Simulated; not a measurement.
Consider a 20-atom cell of (Sr,Ba)HfO3 started in the perovskite structure, site fractions Sr 0.500, Ba 0.500, short-range order +0.33 among the nearest mixed sites of the first mixed sublattice (0 is random, a negative value favours unlike neighbours), space group P1 at the end. Its start:

```
CELL_PARAMETERS angstrom
      4.17433     4.17527    -0.00005
     -4.17429     4.17523     0.00030
     -0.00035     0.00025     8.34968
ATOMIC_POSITIONS crystal
  Ba 0.00620 0.99850 0.99998
  Sr 0.00598 0.99961 0.49961
  Ba 0.50581 0.49797 0.00057
  Sr 0.50386 0.49687 0.50183
  Hf 0.50566 0.99847 0.25337
  Hf 0.50587 0.99781 0.74710
  Hf 0.00601 0.49856 0.25337
  Hf 0.00620 0.49783 0.74719
  O  0.51311 0.99676 0.00005
  O  0.49426 0.00116 0.50016
  O  0.99840 0.49918 0.99984
  O  0.01776 0.49465 0.49995
  O  0.24885 0.75624 0.25257
  O  0.25457 0.74907 0.74762
  O  0.76311 0.24208 0.26101
  O  0.75733 0.24667 0.73926
  O  0.26254 0.25534 0.25049
  O  0.25691 0.24872 0.74883
  O  0.74976 0.74259 0.26130
  O  0.75535 0.74742 0.73803
```

The numbers are results of PBE (plane waves to 420 eV, PAW), not measurements. Spin–orbit coupling is left out; PBE gaps are too small against experiment. Its k-point mesh 4×4×3, Fermi–Dirac width 0.01 eV.

Task: Predict the alloy's volume, bond lengths and gap.

Result: volume per atom: 14.45 Å³
Ba–O bonds (within 1.22 times the sum of covalent radii): 2.980 Å on average, from 2.717 to 3.290 (24)
Hf–O bonds (within 1.22 times the sum of covalent radii): 2.101 Å on average, from 2.074 to 2.130 (24)
O–Sr bonds (within 1.22 times the sum of covalent radii): 2.889 Å on average, from 2.591 to 3.170 (22)
Ba–Hf bonds (within 1.22 times the sum of covalent radii): 3.629 Å on average, from 3.604 to 3.655 (16)
check of the structure type: not passed: over a tenth of the atoms count other neighbours than the ideal type within 1.2 times their shortest bond (scaled by covalent radii), so no mixing enthalpy is given
PBE gap over the mesh and listed points off it: 3.89 eV
